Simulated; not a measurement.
Cell of rock-salt TiN (1 1 1) on LaWN3 (0 0 1) (film strained to the substrate, started from cuts of the bulks and a machine-learned relaxation; slabs La6W6N18 and N16Ti16, which can lie off the formulas), relaxed at this level with a, b, gamma of the cell held:

```xyz
62
Lattice="5.7022 0.0002 -0.0239 2.8511 4.9384 0.0206 2.9794 1.4075 25.9062" Properties=species:S:1:pos:R:3 pbc="T T T"
La     5.8764     3.6170     2.6011
La     5.9216     3.5780     9.6451
W      5.8970     3.5934     6.2279
W      5.9115     3.5566    13.2077
N      7.5276     4.0433    12.4332
N      4.5841     4.5944    12.4223
N      5.5644     1.7870    12.6914
N      7.2830     2.7917     0.5167
N      4.4249     2.8312     0.5299
N      5.8867     5.2813     0.5417
La     8.7573     5.2316     7.3245
La     8.7042     5.0158    14.6454
W      8.7741     5.1961    10.9540
W      8.7339     5.2551     3.9461
N      1.6912     1.0375     2.9728
N      4.4986     1.2784     2.9595
N      2.8840     3.5870     2.9936
N      4.3521     4.2556     5.3320
N      7.2116     4.6297     5.3257
N      6.0982     1.9631     5.2835
La     3.0819     1.9006    11.9634
La     3.0414     1.9554     5.0655
W      3.0218     1.9734     1.8407
W      3.0588     1.9375     8.5748
N      4.6033     2.5265     7.6740
N      7.4462     2.9594     7.6575
N      5.6477     5.2081     7.7372
N      4.3363     0.9177    10.1077
N      7.1840     1.3713    10.0814
N      3.2986     3.6070    10.0163
N      6.0273     3.9313    15.0352
N      8.8175     3.4615    16.5593
N      4.5934     1.0211    16.4455
N      7.2928     1.0227    16.4105
N      3.1056     1.7958    18.9161
N      5.9630     1.7885    18.8967
N      4.5674     4.2525    18.8926
N      7.3558     4.2496    18.8807
N      8.8225     5.0756    21.4362
N      5.9715     5.0653    21.4479
N      7.3954     2.6001    21.4195
N      4.5477     2.6002    21.4309
N      5.9823     3.4085    23.9813
N      8.8355     3.4064    23.9494
N      7.4055     5.8802    23.9722
N     10.2594     5.8833    23.9603
Ti     7.4475     2.5418    17.6206
Ti     4.4576     2.5416    17.6634
Ti     8.8043     5.0479    17.7497
Ti     5.9393     4.9058    16.7172
Ti     4.5309     0.9524    20.1385
Ti     7.4014     0.9533    20.1232
Ti     5.9670     3.4421    20.1506
Ti     8.8158     3.4298    20.1766
Ti     4.5440     4.2416    22.7212
Ti     7.4105     4.2417    22.7097
Ti     3.1259     1.7722    22.6763
Ti     5.9772     1.7658    22.6782
Ti     7.3970     2.5919    25.1984
Ti     4.5792     2.5888    25.2108
Ti     8.8383     5.0484    25.2931
Ti     5.9853     5.0291    25.2232
```

These are PBE (plane waves to 420 eV, PAW) values and carry that method's errors. No spin–orbit coupling; the runs are not spin-polarised. Its k-point mesh 5×5×1, Fermi–Dirac width 0.05 eV.

**Question.** Give the plane-averaged electrostatic potential energy of an electron along the normal (the smooth PAW potential), about its mean over the cell.

**Answer.** (z (Å), V (eV)): (0.000, 0.16); (0.288, 1.34); (0.576, 2.06); (0.864, 4.80); (1.151, 6.84); (1.439, 5.44); (1.727, 2.92); (2.015, 0.79); (2.303, -0.02); (2.591, -1.80); (2.879, -3.83); (3.167, -2.89); (3.454, 0.72); (3.742, 2.79); (4.030, 2.70); (4.318, 2.28); (4.606, 1.84); (4.894, -0.30); (5.182, -3.37); (5.470, -3.97); (5.757, -1.09); (6.045, 1.68); (6.333, 1.96); (6.621, 1.72); (6.909, 1.78); (7.197, 0.50); (7.485, -2.84); (7.773, -4.15); (8.060, -1.67); (8.348, 1.41); (8.636, 1.83); (8.924, 1.47); (9.212, 1.55); (9.500, 1.15); (9.788, -1.98); (10.076, -4.09); (10.363, -2.44); (10.651, 0.74); (10.939, 1.54); (11.227, 0.96); (11.515, 0.95); (11.803, 1.39); (12.091, -0.68); (12.379, -3.74); (12.666, -3.75); (13.098, 0.80); (13.386, 2.65); (13.674, 3.56); (13.962, 3.88); (14.250, 3.92); (14.538, 3.68); (14.825, 3.08); (15.113, 3.91); (15.401, 6.94); (15.689, 9.23); (15.977, 6.90); (16.265, 1.76); (16.553, -1.25); (16.841, -1.37); (17.128, -1.53); (17.416, -2.45); (17.704, -2.18); (17.992, -0.48); (18.280, 1.52); (18.568, 0.51); (18.856, -1.37); (19.144, -0.51); (19.431, 0.25); (19.719, -2.47); (20.007, -5.34); (20.295, -5.46); (20.583, -2.81); (20.871, 0.16); (21.159, -0.51); (21.447, -1.89); (21.734, -0.50); (22.022, -0.23); (22.310, -3.34); (22.598, -5.70); (22.886, -5.25); (23.174, -2.18); (23.462, 0.19); (23.750, -1.00); (24.037, -1.80); (24.325, -0.12); (24.613, -0.43); (24.901, -3.72); (25.189, -5.50); (25.477, -4.47); (25.765, -1.21)
